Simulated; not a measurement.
A computed series for CsPbBr3: response to strain

The parent structure is CsPbBr3 in the cubic perovskite structure (space group Pm-3m, No. 221).

```
CsPbBr3
1.0
    5.87207     0.00000     0.00000
    0.00000     5.87207     0.00000
    0.00000     0.00000     5.87207
Cs Pb Br
1 1 3
Direct
  0.00000   0.00000   0.00000
  0.50000   0.50000   0.50000
  0.50000   0.00000   0.50000
  0.00000   0.50000   0.50000
  0.50000   0.50000   0.00000
```

Cartesian axes are those of the cell as printed.

Strains are applied to the cell and any free atomic positions relax; under biaxial strain the out-of-plane vector relaxes too.

Calculations: PBEsol/PAW, no spin-orbit coupling.

Notes on the quantities. energy relative to the base: free energy F.

```json
[
 {"biaxial strain, plane normal [001], relaxed out of plane (%)": "0", "energy relative to the base (meV/atom)": "0.0"},
 {"biaxial strain, plane normal [001], relaxed out of plane (%)": "0.6", "energy relative to the base (meV/atom)": "0.5"},
 {"biaxial strain, plane normal [001], relaxed out of plane (%)": "1.2", "energy relative to the base (meV/atom)": "2.0"},
 {"biaxial strain, plane normal [001], relaxed out of plane (%)": "1.8", "energy relative to the base (meV/atom)": "?"},
 {"biaxial strain, plane normal [001], relaxed out of plane (%)": "2.4", "energy relative to the base (meV/atom)": "7.5"},
 {"biaxial strain, plane normal [001], relaxed out of plane (%)": "3", "energy relative to the base (meV/atom)": "11.5"}
]
```

Fit ΔE = Aε² + Bε³ (ε in %) to the rows shown and predict the withheld row.

Least squares on the printed values gives A = 1.43 and B = -0.050 meV/atom (largest residual 0.0 meV/atom); this predicts 4.3 meV/atom, and the run gives 4.3 meV/atom, in agreement.

Stability against distortions was not tested. Many cubic perovskites are stable only at high temperature; tilts and polar distortions were not tested. This is not the structure that CsPbBr3 has at room temperature and ambient pressure.
